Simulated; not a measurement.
## W2C, point defects

Start from a 27-atom supercell of W$_{2}$C (space group P-3m1, No. 164; a = 3.0088 Å, c = 4.6230 Å) at its relaxed geometry.

One neutral defect a cell, atoms relaxed at fixed cell.

All numbers come from PBEsol-D3(BJ), PAW, 420 eV (without spin-orbit coupling).

| case | pressure | largest displacement of a host atom from its site in the perfect cell |
|---|---|---|
| perfect supercell | 0.0 GPa | – |
| W on a C site (antisite), symmetric start | 17.7 GPa | 0.37 Å |
| Li interstitial (started 1.90 Å from the nearest host atom), symmetric start | 8.3 GPa | 0.22 Å |
| C vacancy, symmetric start | -5.2 GPa | 0.07 Å |

In so small a cell the defect repeats every few ångströms: this is an ordered compound, not a dilute defect. The defect started on the symmetric site and kept its symmetry, so it may sit on a saddle. The final runs are not spin-polarised.
